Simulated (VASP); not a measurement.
# SrO: energy against strain

SrO (rock salt, Fm-3m, 16.915 Å³/atom and stress up to 0.08 GPa in the relaxed cell, cube axes along x, y and z) under an equal strain ε along x and y, with z held. PBEsol in VASP (plane waves, PAW), 600 eV, 10×10×10 Γ-centred mesh, Gaussian smearing 0.05 eV; ions are relaxed, or left where forces stay under 0.02 eV/Å, within the symmetry of each cell.

Here s stands for strain and y for E less E0.

| strain (%) | E less E0 (meV/atom) |
|---|---|
| -1.50 | 6.21 |
| -1.00 | 2.78 |
| -0.50 | 0.73 |
| 0.00 | 0.00 |
| 0.50 | 0.50 |
| 1.00 | 2.16 |
| 1.50 | 4.91 |
| 3.00 | ? |

Taking a parabola for y over the 7 complete rows: Least squares gives y = -0.002 - 0.3836·s + 2.4719·s². Residuals (row less fit): 0.075, -0.074, -0.078, 0.002, 0.076, 0.074, -0.074; standard error 0.092 (degrees of freedom: 4). Twice the quadratic coefficient over the volume, 2 × 2.4719 meV × 10⁴ × 0.1602 / 16.915 Å³, is the elastic constants 2(C11 + C12) = 468 ± 8 GPa (± standard error of the fit, which holds the terms cut off).

Task: What does the fit predict for y at s = 3.00, and how far is the calculated value from it?

Result: y = -0.002 - 0.3836 × 3.0 + 2.4719 × 3.0² = 21.094 meV/atom. The calculation gives 19.06 meV/atom, 2.034 meV/atom below the prediction (10.7 % of the range of y in the table). The row lies outside the fitted rows, so this is an extrapolation. From the scatter of the fitted rows alone, a prediction at this place has a standard error of 0.351 meV/atom, so the miss is 5.8 times that.

A polynomial of degree 3 through the 12 other runs of the series gives 18.96 there, so most of the miss is curvature that the fit leaves out. Rows are the converged runs of the series near zero and its far end, less any whose ions stayed unrelaxed beside relaxed ones; series whose fitted rows scatter by over a few per cent of the range, as at a crossing or softening among them, aren't shown in this form. Most that stay on the fit to the last digits aren't either.
